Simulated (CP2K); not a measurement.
# Predicting one run from its neighbours: the energy against the mesh, GaN (R3m, 2 atoms in the cell)

```
CELL_PARAMETERS angstrom
      3.18014     0.00000     0.00000
      1.59007     2.75408     0.00000
      1.59007     0.91803     2.59658
ATOMIC_POSITIONS crystal
  Ga 0.00642 0.00642 0.00642
  N  0.25000 0.25000 0.25000
```

Computed with PBE, GPW, DZVP-MOLOPT-SR-GTH basis, GTH-PBE potentials (GTH_POTENTIALS) run with CP2K.

Base settings: CUTOFF = 600 Ry; REL_CUTOFF = 60 Ry; SMEAR/METHOD = FERMI_DIRAC; ELECTRONIC_TEMPERATURE = 232.09 K; KPOINTS/SCHEME = MONKHORST-PACK 4 4 4; GAMMA_CENTERED = T; XC_FUNCTIONAL = PBE; Ga/BASIS_SET = DZVP-MOLOPT-SR-GTH; Ga/POTENTIAL = GTH-PBE-q13; N/BASIS_SET = DZVP-MOLOPT-SR-GTH.

The last step of the ladder, which sets the zero, is KPOINTS/SCHEME = MONKHORST-PACK 13 13 13.

The starting cell has typed, rounded lattice constants, without a prior relaxation at this level. Its lattice was rescaled by up to half a per cent. One atom was moved a little off its site on purpose. Values carry the incompleteness of an atom-centred basis. In the cell shown, with a pressure of about 9 GPa the cell is away from its equilibrium volume at this level.

In a gapped crystal the sum over the mesh converges exponentially with the size of the supercell that the mesh stands for: ln(ΔF) = a + b·N.

| KPOINTS/SCHEME | divisions along the first axis | F less the last step's (meV/atom) | ln of it |
|---|---|---|---|
| MONKHORST-PACK 4 4 4 | 4 | 32.74 | 3.489 |
| MONKHORST-PACK 5 5 5 | 5 | ? | ? |
| MONKHORST-PACK 6 6 6 | 6 | 2.36 | 0.859 |
| MONKHORST-PACK 7 7 7 | 7 | 0.75 | -0.288 |
| MONKHORST-PACK 8 8 8 | 8 | 0.26 | -1.347 |

Q: Fit the line to the 4 rows given and predict the withheld one.

A: Means: x̄ = 6.2500, ȳ = 0.67825. Σ(x − x̄)(y − ȳ) = -10.64 and Σ(x − x̄)² = 8.750, so b = -1.216 and a = ȳ − b·x̄ = 8.2782; each further division cuts the miss by a factor of 3.4. The largest residual of the fitted rows is 0.12. At x = 5 the line gives 2.198, that is 9.01 meV/atom. The run gave 8.26 meV/atom, a miss of 0.75 meV/atom (9 %). The table is a window of a longer ladder. The rows were chosen because the form fits them, the withheld one included, so this shows the method and is no test of the form.

Left out of this page: 6 runs of the series outside the window shown, repeating another row's setting, or not comparable.
